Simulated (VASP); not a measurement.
CdF2: band gap against strain

CdF2 (fluorite, Fm-3m, 13.111 Å³/atom and stress up to 0.27 GPa in the relaxed cell, cube axes along x, y and z) under an equal strain ε along x and y, with z held. PBEsol in VASP (plane waves, PAW), 600 eV, 10×10×10 Γ-centred mesh, Gaussian smearing 0.05 eV; ions are relaxed, or left where forces stay under 0.02 eV/Å, within the symmetry of each cell. Gaps are the smallest on the run's k-mesh, which can miss an edge that lies off it, without spin-orbit coupling; in all rows the valence edge lies at about 1.3 Å⁻¹ from Γ and the conduction edge at Γ.

Here s stands for strain and Eg for gap.

```
strain (%)  gap (eV)
----------  --------
-3.00              ?
-1.50           2.98
-1.00           2.95
-0.50           2.92
0.00            2.89
```

Fit Eg of the 4 rows that show it with a straight line. Means: s -0.75000, Eg 2.935. About the means, the sum of products is -0.075000 and the sum of squares of s is 1.2500; the slope is their ratio. Least squares gives Eg = 2.890 - 0.0600·s. Residuals (row less fit): 0.000, 0.000, 0.000, 0.000; standard error 0.000 (degrees of freedom: 2). Over these rows the gap moves by about -6 eV per unit strain; the rounding of the gaps, not the scatter, limits this slope.

Predict the withheld Eg at s = -3.00 from the fit, and compare with the calculation.

Eg = 2.890 - 0.0600 × (-3.0) = 3.070 eV. The calculation gives 3.07 eV, which the fit meets to the printed digits. The row lies outside the fitted rows, so this is an extrapolation. The scatter of the fitted rows lies below the last printed digit.

Rows are the converged runs of the series near zero and its far end, less any whose ions stayed unrelaxed beside relaxed ones; series whose fitted rows scatter by over a few per cent of the range, as at a crossing or softening among them, aren't shown in this form. Most that stay on the fit to the last digits aren't either.
